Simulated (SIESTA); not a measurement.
SIESTA run on a (001) slab of PbTe (cut from a parent of space group no. 225; 8 atoms in the cell): self-consistent single point

Level of theory: GGA PBE, numerical atomic orbitals DZP, PseudoDojo PBE standard norm-conserving potentials (rewritten from UPF to PSML) (SIESTA 5.4.2).

The input file:

```
# files in the folder: Pb.psml Te.psml (PseudoDojo PBE standard)
SystemName  PbTe
SystemLabel pbte

NumberOfAtoms                8
NumberOfSpecies              2
%block ChemicalSpeciesLabel
  1 82 Pb
  2 52 Te
%endblock ChemicalSpeciesLabel
LatticeConstant              1.0 Ang
%block LatticeVectors
     4.554206000    0.000000000    0.000000000
    -4.554206000    4.554206000    0.000000000
     0.000000000    0.000000000   23.660918000
%endblock LatticeVectors
AtomicCoordinatesFormat      Fractional
%block AtomicCoordinatesAndAtomicSpecies
     0.000000000    0.000000000    0.431949000  1
     0.000000000    0.500000000    0.295847000  1
     0.000000000    0.000000000    0.704153000  1
     0.000000000    0.500000000    0.568051000  1
     0.000000000    0.500000000    0.431949000  2
     0.000000000    0.000000000    0.295847000  2
     0.000000000    0.500000000    0.704153000  2
     0.000000000    0.000000000    0.568051000  2
%endblock AtomicCoordinatesAndAtomicSpecies

XC.functional                GGA
XC.authors                   PBE
PAO.BasisSize                DZP
PAO.EnergyShift              0.01 Ry
MeshCutoff                   350 Ry
%block kgrid.MonkhorstPack
    4   0   0  0.0
    0   4   0  0.0
    0   0   1  0.0
%endblock kgrid.MonkhorstPack
OccupationFunction           FD
ElectronicTemperature        0.05 eV

MaxSCFIterations             150
SCF.Mixer.Method             Broyden
SCF.Mixer.Weight             0.1
SCF.Mixer.History            8
SCF.DM.Tolerance             1.0E-04
Diag.ParallelOverK           true
WriteForces                  true
```

Output (repeated stretches shortened):

```
reinit: Reading from file input.fdf

reinit: System Name: PbTe
reinit: System Label: pbte

coor:   Atomic-coordinates input format  =     Fractional

siesta: Atomic coordinates (Bohr) and species
siesta:      0.00000   0.00000  19.31359  1        1
siesta:     -4.30310   4.30310  13.22810  1        2
siesta:      0.00000   0.00000  31.48455  1        3
siesta:     -4.30310   4.30310  25.39907  1        4
siesta:     -4.30310   4.30310  19.31359  2        5
siesta:      0.00000   0.00000  13.22810  2        6
siesta:     -4.30310   4.30310  31.48455  2        7
siesta:      0.00000   0.00000  25.39907  2        8

siesta: System type = slab

initatomlists: Number of atoms, orbitals, and projectors:      8   144   236

siesta: ******************** Simulation parameters ****************************
redata: Spin configuration                          = none
redata: Time-Reversal Symmetry                      = T
redata: Number of Atomic Species                    =        2
redata: Mesh Cutoff                                 =   350.0000 Ry
redata: Net charge of the system                    =     0.0000 |e|
redata: Min. number of SCF Iter                     =        0
redata: Max. number of SCF Iter                     =      150
redata: SCF convergence failure will abort job
redata: SCF mix quantity                            = Hamiltonian
redata: Mix DM or H after convergence               =   F
redata: Recompute H after scf cycle                 =   F
redata: Mix DM in first SCF step                    =   T
redata: No kicks to SCF
redata: DM Mixing Weight for Kicks                  =     0.5000
redata: Require Harris convergence for SCF          =   F
redata: Harris energy tolerance for SCF             =     0.000100 eV
redata: Require DM convergence for SCF              =   T
redata: DM tolerance for SCF                        =     0.000100
redata: Require EDM convergence for SCF             =   F
   [... lines left out ...]
diag: Parallel distribution                         =     1 x     1
diag: Used triangular part                          = Lower
diag: Absolute tolerance                            =  0.100E-15
diag: Orthogonalization factor                      =  0.100E-05
diag: Memory factor                                 =  1.0000

superc: Internal auxiliary supercell:     5 x     5 x     1  =      25
superc: Number of atoms, orbitals, and projectors:    200   3600   5900

                        Single-point calculation

superc: Internal auxiliary supercell:     5 x     5 x     1  =      25
superc: Number of atoms, orbitals, and projectors:    200   3600   5900

outcell: Unit cell vectors (Ang):
        4.554206    0.000000    0.000000
       -4.554206    4.554206    0.000000
        0.000000    0.000000   23.660918

outcell: Cell vector modules (Ang)   :    4.554206    6.440620   23.660918
outcell: Cell angles (23,13,12) (deg):     90.0000     90.0000    135.0000
outcell: Cell volume (Ang**3)        :    490.7462
new_DM -- step:     1
Initializing Density Matrix...

Attempting to read DM from file... Failed...
DM filled with atomic data:

InitMesh: MESH = 50 x 64 x 300 = 960000
InitMesh: Mesh cutoff (required, used) =   350.000   359.250 Ry

stepf: Fermi-Dirac step function
        iscf     Eharris(eV)        E_KS(eV)     FreeEng(eV)     dDmax    Ef(eV) dHmax(eV)
   scf:    1   -19017.896256   -19005.426780   -19005.426781  0.702907 -3.058046  4.607015
   scf:    2   -19006.275248   -19005.882801   -19005.882803  0.023930 -3.131406  3.381390
   scf:    3   -19006.693722   -19006.316328   -19006.316331  0.029175 -3.207645  2.295077
   scf:    4   -19006.777822   -19006.614955   -19006.614959  0.047737 -3.332039  0.952721
   scf:    5   -19006.649032   -19006.646929   -19006.646932  0.021151 -3.409102  0.409011
   scf:    6   -19006.656610   -19006.656315   -19006.656318  0.006786 -3.399390  0.083548
   scf:    7   -19006.656347   -19006.656516   -19006.656519  0.001077 -3.395850  0.058103
   scf:    8   -19006.655583   -19006.656374   -19006.656377  0.001812 -3.389265  0.058058
   scf:    9   -19006.656762   -19006.656745   -19006.656748  0.001222 -3.381364  0.013428
   scf:   10   -19006.656744   -19006.656745   -19006.656748  0.000102 -3.380736  0.012946
   scf:   11   -19006.656756   -19006.656753   -19006.656756  0.000198 -3.381587  0.001621
   scf:   12   -19006.656754   -19006.656753   -19006.656756  0.000035 -3.381267  0.000584
SCF Convergence by DM+H criterion
max |DM_out - DM_in|         :     0.0000350056
max |H_out - H_in|      (eV) :     0.0005835998
SCF cycle converged after 12 iterations

Using DM_out to compute the final energy and forces

siesta: E_KS(eV) =           -19006.6568

siesta: E_KS - E_eggbox =    -19006.6568

siesta: Atomic forces (eV/Ang):
     1    0.000000    0.000000   -0.376781
     2   -0.000000   -0.000000    0.255307
     3    0.000000    0.000000   -0.255307
     4   -0.000000    0.000000    0.376781
     5    0.000000   -0.000000   -0.335334
     6    0.000000    0.000000   -0.056401
     7   -0.000000   -0.000000    0.056401
     8    0.000000    0.000000    0.335334
   Tot   -0.000000    0.000000   -0.000000
   Max    0.376781
   Res    0.164006    sqrt( Sum f_i^2 / 3N )
   Max    0.376781    constrained

Stress tensor Voigt[x,y,z,yz,xz,xy] (kbar):      -13.16      -12.96       -1.25       -0.00        0.00        0.18
(Free)E + p*V (eV/cell)   -19003.8625
Target enthalpy (eV/cell)   -19006.6568

siesta: Program's energy decomposition (eV):
siesta: Ebs     =     -2780.195813
siesta: Eions   =     21337.419892
siesta: Ena     =      1406.686953
siesta: Ekin    =      9930.447690
siesta: Enl     =     -4299.428142
siesta: Eso     =         0.000000
siesta: Edftu   =         0.000000
siesta: DEna    =        84.457763
siesta: DUscf   =         1.995223
siesta: DUext   =         0.000000
siesta: Ex      =     -4506.073100
siesta: Ec      =      -287.323249
siesta: Exc     =     -4793.396349
siesta: Eharris =    -19006.656754
siesta: Etot    =    -19006.656753
siesta: FreeEng =    -19006.656756

siesta: Atomic forces (eV/Ang):
siesta:      1    0.000000    0.000000   -0.376781
siesta:      2   -0.000000   -0.000000    0.255307
siesta:      3    0.000000    0.000000   -0.255307
siesta:      4   -0.000000    0.000000    0.376781
siesta:      5    0.000000   -0.000000   -0.335334
siesta:      6    0.000000    0.000000   -0.056401
siesta:      7   -0.000000   -0.000000    0.056401
siesta:      8    0.000000    0.000000    0.335334
siesta: ----------------------------------------
siesta:    Tot   -0.000000    0.000000   -0.000000

siesta: Stress tensor (static) (eV/Ang**3):
siesta:    -0.008213    0.000112    0.000000
siesta:     0.000112   -0.008092    0.000000
siesta:     0.000000   -0.000000   -0.000777

siesta: Cell volume =        490.746186 Ang**3

siesta: Pressure (static):
siesta:                Solid            Molecule  Units
siesta:           0.00006201          0.00005927  Ry/Bohr**3
siesta:           0.00569393          0.00544152  eV/Ang**3
siesta:           9.12268941          8.71827268  kBar

siesta: Electric dipole (a.u.)  =    0.000000    0.000000    0.000000
siesta: Electric dipole (Debye) =    0.000000    0.000000    0.000000
```

The run converged in 12 iterations.

The starting cell has typed, rounded lattice constants, without a prior relaxation at this level. The slab is cut from that crystal, and its faces are unrelaxed. Its lattice was rescaled by up to half a per cent. Spin polarisation is off, though cut faces can carry moments; a gap of a slab can lie between surface states. Values carry the incompleteness of an atom-centred basis.

Cost on one core of a shared machine: roughly 40 s.
